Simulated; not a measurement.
Structure of liquid or glassy (it is in mid-quench) Si$_{24}$O$_{47}$H$_{2}$ (periodic cell): The frame is taken from the quench, at a set temperature of 1440 K (mean kinetic temperature of the ramp that ends there 1638 K), run with the CHGNet potential and a short-range wall. O atoms were pushed apart under 1.9 Å during the dynamics, to hinder bonds among them. The volume is set by the preparation, not predicted. It is a model cell: composition and starting density were chosen by hand, and all elements were melted together. Formal charges leave 4 electrons over. The stretch lasted under a few ps.

```
H2O47Si24
1.0
   10.49554     0.00000     0.00000
    0.00000    10.49554     0.00000
    0.00000     0.00000    10.49554
Si O H
24 47 2
Cartesian
  2.31219   3.77379   0.11429
  1.94101   2.65324   7.98813
  4.65285   3.87745   6.67819
  0.66956   0.17829   8.50589
  9.97132   6.68106   3.74941
  5.87356   9.23401   5.66391
  3.52423   8.64953   1.65879
 10.47697   5.31891   1.10510
  3.40293   1.99189   2.09186
  8.12755   0.66774   4.19211
  3.13415   9.94229   4.02682
  9.09894   9.10812   2.20144
  2.45038   7.02851   4.51670
  3.93396   6.89721   7.21663
  7.51633   4.48459   0.14068
  5.17897   8.92085   8.25451
  9.93003   1.96353   6.24899
  6.33587   9.57962   0.60749
  4.56009   5.56410   1.16904
  7.47435   3.94784   7.52244
  7.86402   6.22718   5.51085
  6.47497   1.74381   1.77751
  3.64211   4.09225   3.78368
  0.93335   8.32870   0.11743
  6.55649   0.81779   0.49697
 10.37771   9.13346   1.30367
  2.73666   2.36799   0.77655
  4.96713   9.67949   1.52562
  2.09861   9.84229   5.24988
  4.31022   5.45424   6.91258
  7.11758   3.11197   1.02707
  7.82510   9.21718   1.10191
  1.77807   3.71717   9.06406
 10.17057   0.97393   9.48807
  8.95694   5.32047   0.74702
  0.97301   7.54435   4.14527
  2.81005   7.53281   6.18830
  3.41861   3.13026   7.29353
  0.78010   6.69376   0.41132
  6.17562   8.80888   9.60705
  4.53910   9.84893   4.73262
  2.67240   2.94611   3.26841
  4.65067   4.83094   2.63911
  7.01254   1.47172   3.48157
  3.28472   0.39605   2.74689
  7.26635   9.80966   5.32558
  8.59703   2.99279   6.89738
  7.81851   4.04597   9.22875
  4.51613   3.63873   5.01706
  0.90363   9.04309   8.94098
  3.93489   7.72792   8.72118
  0.82627   2.89710   6.76723
  6.02097   3.11261   7.21900
  0.13053   5.59156   2.76917
  7.37671   5.48942   6.98396
  4.06722   7.20181   1.42690
  3.36903   5.01822   0.21853
  9.21878  10.29198   3.27780
  9.60732   6.22723   5.30615
  6.13803   5.34383   0.42934
  0.99492   4.12843   0.87936
  9.50541   1.47426   4.81286
  3.04127   8.39938   3.23267
  9.18636   7.88354   3.16767
  2.94085   5.57046   4.54282
  2.36163   8.92755   0.55318
  5.72368   7.92015   6.60106
  5.56496  10.16202   7.25403
  2.14627   1.06227   8.39601
  4.97462   2.26800   2.12545
  0.04165   0.50274   6.87316
  9.35688   1.39499   9.58865
  1.45090   9.18698   5.06324
```

These are PBE, scalar-relativistic without spin-orbit coupling (plane waves to 420 eV, PAW) values and carry that method's errors. Sampling: the zone centre alone; Fermi-Dirac width 0.1 eV; no spin polarisation.

Problem. What static pressure (without the ions' kinetic part) does the frame have on this sampling and cutoff?

Solution. -0.79 GPa

Problem. Predict the force on each atom.

Solution. 
```tsv
atom	Fx	Fy	Fz
Si1	0.19	1.07	-1.73
Si2	2.12	-2.39	-6.15
Si3	-0.44	-1.82	-1.52
Si4	-0.01	0.07	-2.45
Si5	4.13	0.11	2.89
Si6	-3.94	3.54	1.47
Si7	2.03	1.14	-1.49
Si8	1.80	3.31	1.52
Si9	1.16	-2.89	5.00
Si10	3.21	-3.54	2.44
Si11	0.53	-0.58	1.37
Si12	-1.50	1.64	-1.81
Si13	-0.64	2.81	1.96
Si14	-0.84	4.48	0.26
Si15	-1.18	0.16	6.31
Si16	1.15	0.06	0.36
Si17	1.77	1.02	4.53
Si18	-0.11	1.66	-1.82
Si19	2.14	1.91	0.15
Si20	-0.12	-1.18	1.45
Si21	0.01	-0.11	-0.12
Si22	0.93	3.63	0.80
Si23	1.13	4.55	1.11
Si24	-2.08	1.27	-0.07
O25	-0.05	-3.06	-0.54
O26	3.14	-1.08	-3.46
O27	-0.88	-0.24	-3.51
O28	-1.12	-2.32	-0.34
O29	0.49	2.10	-0.36
O30	1.59	-2.19	0.30
O31	1.27	0.18	0.99
O32	0.58	-1.21	1.82
O33	-0.21	2.13	3.76
O34	2.50	-1.00	0.74
O35	-3.37	-1.41	-1.29
O36	-0.96	-1.08	0.22
O37	0.33	-0.96	-1.31
O38	-1.84	-1.45	1.21
O39	-0.69	0.46	-0.52
O40	-0.47	1.01	0.64
O41	3.64	-0.74	1.42
O42	-0.19	-0.54	-0.92
O43	-1.19	-0.15	-0.03
O44	-1.80	1.32	-3.61
O45	-1.79	2.19	-1.27
O46	3.83	2.70	-2.95
O47	2.17	-1.63	-1.00
O48	0.29	-0.96	-6.24
O49	1.37	-0.39	1.51
O50	-0.88	0.51	1.90
O51	1.09	-0.13	-2.63
O52	-1.45	-0.54	-0.46
O53	0.60	2.44	0.25
O54	-1.00	-0.92	-1.24
O55	0.93	-0.34	-0.48
O56	2.22	-4.71	-1.15
O57	0.20	-1.13	-0.21
O58	-1.88	0.98	-0.24
O59	-1.78	-0.50	-0.43
O60	-1.99	1.35	0.53
O61	-1.84	-0.31	1.09
O62	-1.99	0.87	-0.86
O63	-0.11	0.75	1.13
O64	-2.40	-1.67	0.10
O65	0.63	-3.91	-2.15
O66	1.22	0.43	0.90
O67	-1.87	-3.15	1.65
O68	-0.72	-0.38	-0.14
O69	-1.66	-0.33	0.72
O70	-0.24	-0.37	-0.05
O71	-0.87	-0.35	2.19
H72	-2.19	0.80	-0.10
H73	-2.08	-1.00	-0.05
```
(forces in eV/Å)
